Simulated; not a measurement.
**A computed series for Ta: response to strain**

Take Ta in the bcc (W type) structure (space group Im-3m, No. 229; a = 3.321 Å; relaxed with 0.1 eV smearing) as the base. Axes: x, y, z lie along the cube axes.

Strains are applied to the cell and any free atomic positions relax; under biaxial strain the out-of-plane vector relaxes too; under stress the whole cell relaxes.

Levels (PAW, earlier PAW set): PBE (420 eV, without spin-orbit coupling); r2SCAN (500 eV, without spin-orbit coupling).

The base cell above is that of PBE; each level relaxes its own structures.

Notes on the quantities. energy relative to the base: free energy F.

```csv
case,"energy relative to the base, PBE","energy relative to the base, r2SCAN"
"biaxial strain −1.24 %, plane normal [001], relaxed out of plane",+4.1 meV/atom,+4.2 meV/atom
"biaxial strain +1.32 %, plane normal [001], relaxed out of plane",+4.3 meV/atom,+4.5 meV/atom
"biaxial strain +2.14 %, plane normal [001], relaxed out of plane",+11 meV/atom,+11 meV/atom
"biaxial strain −0.25 %, plane normal [111], relaxed out of plane",+0.2 meV/atom,+0.2 meV/atom
isotropic strain −1.22 %,+15 meV/atom,+16 meV/atom
isotropic strain +0.66 %,+4.3 meV/atom,+4.4 meV/atom
uniaxial strain ε_xx = −1.32 %,+2.7 meV/atom,+2.8 meV/atom
uniaxial strain ε_yy = −2.79 %,+12 meV/atom,+13 meV/atom
uniaxial strain ε_zz = +2.77 %,+11 meV/atom,+11 meV/atom
"uniaxial stress, 2 GPa compression along x",+1.6 meV/atom,+1.5 meV/atom
tensor shear ε_xy = −0.38 %,+0.2 meV/atom,+0.2 meV/atom
"strain tensor (xx, yy, zz, yz, xz, xy) = (+1.33, +0.40, −0.26, +0.06, +0.35, +0.63) %",+3.9 meV/atom,+4.0 meV/atom
```

The two levels differ by at most about 0.4 meV/atom. Near ties aside, they put the cases in the same order.

Stability under load was not tested beyond the relaxation. The final runs are not spin-polarised.
